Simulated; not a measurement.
In a bare TiN wire along [100], square section, 8 atoms a period, spin-degenerate bands cross the Fermi level 3 times between Γ and the zone edge.

These are PBE (plane waves to 420 eV, PAW) values and carry that method's errors. Mesh 1×1×16. No spin polarisation, so a magnetic state wasn't tested. One-dimensional cell, images about 11 Å apart. An idealised model, cut from the bulk lattice. Only distortions within the start's symmetry and period were free.

Task: What are the conductance and the two-terminal resistance of a perfect, endless piece?

Result: Each crossing on the half of the zone with k > 0 has a partner at −k, so it gives one mode in each direction. Counting spin there are 6 modes, each carrying e²/h = 38.74 μS. G = 6 × 38.74 = 232.4 μS and R = 1/G = 4.30 kΩ, whatever the length. Scattering by phonons, roughness and contacts can only raise R.
